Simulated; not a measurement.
H interstitial in zinc-blende BAs: one set of geometries, relaxed with PBE, evaluated (PAW, plane waves to 420 eV, 500 eV under r2SCAN) with PBE, r2SCAN.

Set-up: 64-site cell; 2×2×2 shifted k-points; start: void with 4B nearest; charged states image-corrected; finite-size errors of tenths of an eV.

```json
[
 {"quantity": "host gap (eV)", "PBE": "1.20", "r2SCAN": "1.39"},
 {"quantity": "ε(+1/0) above the VBM (eV)", "PBE": "0.36", "r2SCAN": "0.39"},
 {"quantity": "ε(0/−1) above the VBM (eV)", "PBE": "1.04", "r2SCAN": "1.23"},
 {"quantity": "neutral formation energy against H2 molecule in a box (eV)", "PBE": "2.25", "r2SCAN": "2.26"},
 {"quantity": "largest moment on one atom at charge 0 (μB)", "PBE": "0.08", "r2SCAN": "0.09"}
]
```

PBE narrows the gap by 0.19 eV against r2SCAN, the highest level run, and puts the levels 0.11 eV lower above the valence-band maximum on average.

The program is a quantum-chemistry and plane-wave code.
